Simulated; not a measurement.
Consider a 16-atom cell of (Ga,Si)(N,C) started in the wurtzite structure, site fractions Ga 0.500, Si 0.500, N 0.500, C 0.500, short-range order 0.00 among the nearest mixed sites (0 is the average of a random mix, a negative value favours unlike neighbours; this cell is nonetheless ordered, with Ga and Si in alternate layers along c), space group Pm at the end. Its start:

```xyz
16
Lattice="6.2514 0.0000 0.0000 0.0000 5.4582 0.0167 0.0000 0.0157 5.2378" Properties=species:S:1:pos:R:3 pbc="T T T"
Ga     0.0000     1.7746     0.0094
Ga     3.1257     1.7746     0.0094
Ga     1.5629     4.5820    -0.0192
Ga     4.6886     4.5820    -0.0192
Si     1.5629     0.9852     2.6758
Si     4.6886     0.9852     2.6758
Si     3.1257     3.6056     2.7014
Si     0.0000     3.6056     2.7014
C      0.0000     1.8663     2.0088
C      3.1257     1.8663     2.0088
N      1.5629     4.5082     2.1137
N      4.6886     4.5082     2.1137
C      1.5629     0.9134     4.4717
C      4.6886     0.9134     4.4717
N      3.1257     3.6527     4.4583
N      0.0000     3.6527     4.4583
```

The mixing enthalpy is taken against the end members in the wurtzite type (which need not be the stable form of CSi), relaxed in the same cell and mesh.

Computed with PBE (plane waves to 420 eV, PAW). Spin–orbit coupling is left out; PBE gaps are too small against experiment. Its k-point mesh 3×4×4, Fermi–Dirac width 0.01 eV.

| end member | weight | volume per atom (Å³) | PBE gap (eV) |
|---|---|---|---|
| GaN | 0.500 | 11.76 | 1.71 |
| CSi | 0.500 | 10.50 | 2.31 |

Question: Predict the alloy's volume, bond lengths, mixing enthalpy and gap.

Answer: 
* **volume per atom**: 11.15 Å³
* **C–Ga bonds (within 1.22 times the sum of covalent radii)**: 1.951 Å on average, from 1.905 to 2.036 (8)
* **Ga–N bonds (within 1.22 times the sum of covalent radii)**: 2.019 Å on average, from 1.964 to 2.130 (8)
* **C–Si bonds (within 1.22 times the sum of covalent radii)**: 1.876 Å on average, from 1.804 to 1.914 (8)
* **N–Si bonds (within 1.22 times the sum of covalent radii)**: 1.897 Å on average, from 1.761 to 1.995 (8)
* **mixing enthalpy per site of the first mixed sublattice**: 270 meV
* **departure of the mean lattice parameter from Vegard's line**: under 0.15 %, inside the noise of the relaxations
* **PBE gap over the mesh and listed points off it**: 0.68 eV
